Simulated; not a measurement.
The parent structure is P (space group Cmce, No. 64; a = 3.3227 Å, b = 10.1867 Å, c = 4.1593 Å; relaxed with 0.1 eV smearing). Axes: x, y, z lie along a, b, c of the conventional cell.

Calculations: PBE-D3(BJ) (PAW; 420 eV plane waves; no spin-orbit coupling).

One change was made to it. Results:

```json
[
 {"quantity": "energy relative to the base (free energy F)", "base": "0 meV/atom", "after": "+0.8 meV/atom"},
 {"quantity": "largest internal atomic displacement", "base": "–", "after": "0.014 Å"},
 {"quantity": "pressure", "base": "0.0 GPa", "after": "0.6 GPa"}
]
```

Question: What was done to the base? (Uniaxial strain holds the other cell strains at zero; biaxial strain lets the cell relax along the plane normal. The atoms are relaxed in each case.)
A. biaxial strain −3.48 %, plane normal [001]
B. uniaxial strain ε_zz = −1.95 %
C. biaxial strain +0.48 %, plane normal [001]

Answer: B, uniaxial strain ε_zz = −1.95 %. For comparison, the pressure in the other runs: biaxial strain +0.48 %, plane normal [001] gives -0.4 GPa; biaxial strain −3.48 %, plane normal [001] gives 3.0 GPa.

No symmetry-breaking start was tried, so stability is untested.
